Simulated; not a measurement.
Consider interstitial Li in rutile SnO2, charge state +1. Calculation: PBE, PAW (plane waves to 420 eV).

Settings: 72 host sites, the relaxed PBE lattice, one k-point at (0.250, 0.250, 0.250), smearing 0.01 eV, spin-restricted, no image-charge correction. Energies are static. The charge state is imposed; whether it is stable for some Fermi level was not computed. Sites that were not tried may lie lower.

Barriers: single points on a 2×2×2 k-point mesh shifted by half a step at the bands' geometries.

The step: a direct jump of one Li atom. Atoms about the jump, Cartesian Å from the middle of the jump, before and after:

| atom | x0 | y0 | z0 | x1 | y1 | z1 |
|---|---|---|---|---|---|---|
| Li1 | 0.00 | 0.00 | 0.81 | 0.00 | 0.00 | -0.81 |
| O2 | -0.91 | -1.44 | 0.05 | -0.91 | -1.45 | -0.05 |
| O3 | 0.91 | 1.45 | 0.05 | 0.91 | 1.44 | -0.05 |
| O4 | -1.44 | 0.91 | 1.58 | -1.49 | 0.91 | 1.59 |
| O5 | -1.49 | 0.91 | -1.59 | -1.44 | 0.91 | -1.58 |
| O6 | 1.44 | -0.91 | 1.58 | 1.49 | -0.91 | 1.59 |
| O7 | 1.49 | -0.91 | -1.59 | 1.44 | -0.91 | -1.58 |
| Sn8 | -2.54 | -0.02 | -0.02 | -2.54 | -0.02 | 0.02 |
| Sn9 | 2.54 | 0.02 | -0.02 | 2.54 | 0.02 | 0.02 |
| Sn10 | 0.02 | -2.54 | 1.65 | 0.01 | -2.40 | 1.61 |
| Sn11 | -0.02 | 2.54 | 1.65 | -0.01 | 2.40 | 1.61 |
| Sn12 | -0.01 | 2.40 | -1.61 | -0.02 | 2.54 | -1.65 |
| Sn13 | 0.01 | -2.40 | -1.61 | 0.02 | -2.54 | -1.65 |
| O14 | -0.93 | 3.37 | 0.00 | -0.93 | 3.37 | 0.00 |
| O15 | 0.93 | -3.37 | 0.00 | 0.93 | -3.37 | 0.00 |

Predict the transition state.


```
atom      x      y      z
----  -----  -----  -----
Li1    0.00   0.01   0.00
O2    -1.00  -1.53   0.00
O3     1.00   1.54  -0.01
O4    -1.40   0.86   1.53
O5    -1.40   0.86  -1.54
O6     1.41  -0.84   1.53
O7     1.41  -0.84  -1.54
Sn8   -2.59  -0.04  -0.01
Sn9    2.59   0.05  -0.01
Sn10   0.01  -2.45   1.62
Sn11   0.00   2.46   1.62
Sn12   0.00   2.46  -1.64
Sn13   0.01  -2.45  -1.63
O14   -0.93   3.36   0.00
O15    0.94  -3.34  -0.01
```
It lies 0.13 eV above the start and 0.13 eV above the end. The saddle point's order was not checked, and it lies on a symmetry element of the cell, where a band can be held.
